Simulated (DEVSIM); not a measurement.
Structure: Pt/Ta2O5/p-Ge capacitor, at 250 K.

| layer (left to right) | material | thickness (nm) | Na (cm⁻³) |
|---|---|---|---|
| 1 | Ta2O5 | 4.80 | - |
| 2 | Ge | 930 | 4.1e17 |

Metal gate on the left, work function 5.6 eV. Fixed charge at the semiconductor interface 0 cm⁻² (in units of +e); interface traps 4.2e10 cm⁻² eV⁻¹, uniform in energy, neutral level at 0.5 of the gap above the valence band.

Constants are typed, rounded textbook-type inputs, not results; the design itself was drawn at random and stands for no fabricated device. Values at 300 K; Nc and Nv go as T^1.5, mobilities as T to minus their exponent, the gap by Varshni's rule with the affinity fixed.

```csv
parameter,Ta2O5,Ge
gap (eV),4.4,0.664
affinity (eV),3.3,4
permittivity,24,16
Nc (cm⁻³),-,1.04e19
Nv (cm⁻³),-,6e18
Varshni α (eV/K),-,0.000477
Varshni β (K),-,235
```

DEVSIM, 1D Poisson equation in equilibrium, Boltzmann statistics, complete ionisation; no quantum confinement or tunnelling. Metal contacts follow the ideal Schottky-Mott rule: no Fermi-level pinning, no interface dipoles.

Question: Tabulate band edges, carrier densities and field at 1.35 V on the gate.

Answer: Energies count from the Fermi level of the right contact; mesh points crowd at the junctions.

| x (μm) | Ec (eV) | Ev (eV) | n (cm⁻³) | p (cm⁻³) | field (V/cm) |
|---|---|---|---|---|---|
| 0.000 | 0.950 | -3.450 | < 1e2 | < 1e2 | 110000 |
| 0.0008903 | 0.960 | -3.440 | < 1e2 | < 1e2 | 110000 |
| 0.002122 | 0.974 | -3.426 | < 1e2 | < 1e2 | 110000 |
| 0.003468 | 0.989 | -3.411 | < 1e2 | < 1e2 | 110000 |
| 0.004778 | 1.004 | -3.396 | < 1e2 | < 1e2 | 130000 |
| 0.005775 | 0.320 | -0.363 | 2.8e12 | 2.2e11 | 160000 |
| 0.007701 | 0.351 | -0.332 | 6.7e11 | 9.3e11 | 150000 |
| 0.01343 | 0.432 | -0.251 | 1.6e10 | 4.0e13 | 130000 |
| 0.02225 | 0.527 | -0.156 | 1.9e8 | 3.3e15 | 87000 |
| 0.03902 | 0.614 | -0.069 | 3300000 | 1.9e17 | 22000 |
| 0.07092 | 0.631 | -0.052 | 1500000 | 4.1e17 | 270 |
| 0.1657 | 0.631 | -0.052 | 1500000 | 4.1e17 | ≈ 0 |
| 0.3118 | 0.631 | -0.052 | 1500000 | 4.1e17 | ≈ 0 |
| 0.5554 | 0.631 | -0.052 | 1500000 | 4.1e17 | ≈ 0 |
| 0.7725 | 0.631 | -0.052 | 1500000 | 4.1e17 | ≈ 0 |
| 0.8500 | 0.631 | -0.052 | 1500000 | 4.1e17 | ≈ 0 |
| 0.8923 | 0.631 | -0.052 | 1500000 | 4.1e17 | ≈ 0 |
| 0.9130 | 0.631 | -0.052 | 1500000 | 4.1e17 | ≈ 0 |
| 0.9261 | 0.631 | -0.052 | 1500000 | 4.1e17 | ≈ 0 |
| 0.9308 | 0.631 | -0.052 | 1500000 | 4.1e17 | ≈ 0 |
| 0.9332 | 0.631 | -0.052 | 1500000 | 4.1e17 | ≈ 0 |
| 0.9348 | 0.631 | -0.052 | 1500000 | 4.1e17 | ≈ 0 |
